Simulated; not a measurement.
Cost and result by functional for the adsorption energy of SiH3 on the 1x1 (110) surface of bcc Mo, one in a 2x2 cell, started at the site 'hollow Mo-Mo-Mo', in the program (plane waves, PAW). Single points on the PBE structure, on one kind of machine; costs are rough ratios of the slab run's core time (references not counted) to the cheapest single point. r2SCAN's cost holds its higher cutoff (500 against 420 eV). Differences are taken against r2SCAN for comparison alone: no measured value is at hand, so the table doesn't rank accuracy.

Slab: 20 atoms, 6.5 Å thick at the start under the adsorbate (thin: gaps and levels are the slab's own); k 6x6x1, smearing 0.1 eV, dipole-corrected; 8 atoms held, the rest relaxed; no symmetry held; no spin, no spin-orbit, no U, no dispersion correction. At the end its Si is bonded to 3 Mo, and two of its Si–H bonds are stretched to 1.73 Å (the third is 1.50 Å), so the SiH3 is partly activated rather than an unperturbed silyl group. In PBE it is, or lies within 0.03 eV of, the lowest of the starts that converged. These notes are the PBE run's. Adsorption energies are against SiH4(g) − ½ H2(g). A negative adsorption energy means that the adsorbate is more stable on the surface than in its reference.

```
functional                     relative cost  adsorption energy (eV)  less r2SCAN (eV)
-----------------------------  -------------  ----------------------  ----------------
RPBE                                       1                   -1.69              0.57
r2SCAN                                     2                   -2.26              0.00
PBE (the relaxed run's value)              –                   -2.07              0.18
```

The values span 0.57 eV, while the single points' costs differ by a factor of roughly 2. Differences are of unrounded values.

The program is a code for electronic structure.
